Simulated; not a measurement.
Defect: Ti-vacancy pair (Ti on one host Rh site, one Rh site vacant) in fcc Rh, neutral cell. The step: Ti and the vacancy change places (Ti-vacancy distance between ideal sites 2.71 Å throughout); the atom moves 2.52 Å along (0.00, 0.46, 0.46) of the unit cell; the moving atom starts with neighbours 4 Rh at 2.66, 2 Rh at 2.71, 4 Rh at 2.75, Rh at 2.79 Å and ends with 4 Rh at 2.66, 2 Rh at 2.71, 4 Rh at 2.75, Rh at 2.79 Å. DFT values are from the program (plane-wave PAW, 420 eV unless said) in a cell of 32 host sites, spin-restricted, static, with no finite-size correction. Forms of the defect that were not tried may lie lower. For the PBE band: the saddle point's order was not checked, and it lies on a symmetry element of the cell, where a band can be held.

```tsv
Level	Forward barrier (eV)	Cost of the band or of the saddle's single point
CHGNet universal potential (has no charge state), its own band	0.65	-
PBE, a 2×2×2 k-point mesh shifted by half a step, band relaxed	0.86	around 25 core-minutes (rough)
PBE, a 4×4×4 k-point mesh shifted by half a step, same geometries	1.04	very roughly 10 core-minutes
r2SCAN at 500 eV, a 2×2×2 k-point mesh shifted by half a step, same geometries	0.79	about 4 core-minutes (a rough figure)
```

The program is a quantum-chemistry and plane-wave code.
